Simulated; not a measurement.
Start of a relaxation of Ti2(Al,Sn)C alloy cell AlSnTi4C2 (211 MAX phase start), prepared with a machine-learned potential:

```xyz
16
Lattice="3.1309 0.0000 0.0000 0.0000 5.4145 0.0000 0.0000 0.0000 13.7671" Properties=species:S:1:pos:R:3 pbc="T T T"
Ti     3.1309     1.7994     1.1141
Ti     1.5654     4.5195     1.1022
Ti     1.5654     0.8950    12.6649
Ti     0.0000     3.6150    12.6530
Ti     1.5654     0.8950     7.9858
Ti     0.0000     3.6150     7.9977
Ti     3.1309     1.7994     5.7695
Ti     1.5654     4.5195     5.7814
Sn     3.1309     1.8115    10.3253
Al     1.5654     4.5082    10.3253
Al     1.5654     0.9063     3.4418
Sn     0.0000     3.6029     3.4418
C      0.0000     0.0000     0.0000
C      1.5654     2.7072     0.0000
C      0.0000     0.0000     6.8836
C      1.5654     2.7072     6.8836
```

All values below come from PBE (plane waves to 420 eV, PAW). Scalar-relativistic, without spin–orbit coupling; the runs are not spin-polarised. Its k-point mesh 10×6×3, Fermi–Dirac width 0.05 eV.

Held fixed: nothing of the cell; free forces relaxed under 0.03 eV/Å.

**Question.** What does it relax into, and how much energy is released?

**Answer.** The energy falls by 0.041 eV, and the end has space group Pmma, which the start had and the run cannot lower.

```xyz
16
Lattice="3.1203 0.0000 0.0000 0.0000 5.3850 0.0000 0.0000 0.0000 13.7932" Properties=species:S:1:pos:R:3 pbc="T T T"
Ti     3.1203     1.7832     1.1310
Ti     1.5602     4.5015     1.1274
Ti     1.5602     0.8835    12.6657
Ti     0.0000     3.6018    12.6622
Ti     1.5602     0.8835     8.0240
Ti     0.0000     3.6018     8.0276
Ti     3.1203     1.7832     5.7656
Ti     1.5602     4.5015     5.7692
Sn     3.1203     1.7966    10.3449
Al     1.5602     4.4854    10.3449
Al     1.5602     0.8996     3.4483
Sn     0.0000     3.5884     3.4483
C      0.0000     0.0000     0.0000
C      1.5602     2.6925     0.0000
C      0.0000     0.0000     6.8966
C      1.5602     2.6925     6.8966
```
